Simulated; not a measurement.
## (InAs)7/(HgS)7 zinc blende (110) superlattice on InAs (HgS held in this type, which need not be the stable form) (the substrate's cell is 0.2 % off cubic on its mesh, so the two in-plane strains differ)

A (110) superlattice of 7 layers of InAs and 7 of HgS (both in the zinc blende type), in-plane lattice that of InAs; the cell holds In7As7Hg7S7 (HgS held in this type, which need not be the stable form); the substrate's cell, relaxed on its own mesh, departs from cubic by 0.2 %.

Computed with PBE (plane waves to 420 eV, PAW). Scalar-relativistic, without spin–orbit coupling; with elements this heavy it can move edges by tenths of an eV. Its k-point mesh 7×5×1, Fermi–Dirac width 0.01 eV.

```
Item                                                                                             Result
----------------------------------------------------------------------  -------------------------------
period                                                                                          29.75 Å
in-plane lattice vector                                                                         4.378 Å
strain of bulk HgS held on this lattice, in plane and along the normal  +3.33 and +3.12 %, then -2.89 %
PBE gap of the superlattice over the mesh and listed points off it                        under 0.05 eV
```

```
CELL_PARAMETERS angstrom
      4.37775     0.00000     0.00000
      0.00000     6.17891     0.00000
      0.00000     0.00000    29.74512
ATOMIC_POSITIONS crystal
  In 0.00000 0.98550 0.99846
  As 0.50000 0.23319 0.99945
  In 0.50000 0.47881 0.07297
  As 0.00000 0.73002 0.07171
  In 0.00000 0.97903 0.14563
  As 0.50000 0.22971 0.14644
  In 0.50000 0.47997 0.21972
  As 0.00000 0.73076 0.21972
  In 0.00000 0.97903 0.29381
  As 0.50000 0.22971 0.29300
  In 0.50000 0.47881 0.36646
  As 0.00000 0.73002 0.36772
  In 0.00000 0.98550 0.44098
  As 0.50000 0.23319 0.43998
  Hg 0.50000 0.50355 0.50755
  S  0.00000 0.75923 0.51261
  Hg 0.00000 0.03335 0.58206
  S  0.50000 0.26662 0.58178
  Hg 0.50000 0.53047 0.65064
  S  0.00000 0.76664 0.65032
  Hg 0.00000 0.03031 0.71972
  S  0.50000 0.26670 0.71972
  Hg 0.50000 0.53047 0.78879
  S  0.00000 0.76664 0.78912
  Hg 0.00000 0.03335 0.85738
  S  0.50000 0.26662 0.85765
  Hg 0.50000 0.50355 0.93188
  S  0.00000 0.75923 0.92682
```
